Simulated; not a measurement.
For Nb3Si (model structure, started from the A15 type, Pm-3n, No. 223, 8 atoms in the cell), PBE (plane waves, PAW) gives:

| Item | Value |
|---|---|
| lattice constant a | 5.113 Å |
| enthalpy of formation | -0.372 eV/atom |

Task: What does PBE-D3(BJ) (PAW) give for the same quantities?

Result: 
- lattice constant a: 5.050 Å (drops by 1.2 %)
- formation enthalpy: -0.424 eV/atom (moves by -0.052 eV/atom)

Changes are worked out from the printed values.

Unless a cell is named, each level is at its own relaxed cell (PBE 16.71, PBE-D3(BJ) 16.10 Å³/atom).

Caveats: the relaxation could not lower the start's symmetry, so the cell can be a saddle point above a distorted one (PBE, PBE-D3(BJ)). The program's density-functional and Hartree–Fock values are scalar-relativistic unless marked +SOC, with PAW data made under PBE.

The model structure was made by putting Nb and Si into the A15 prototype. It relaxes to the same structure as the Materials Project's entry mp-10229, and can be a saddle point held by its symmetry.
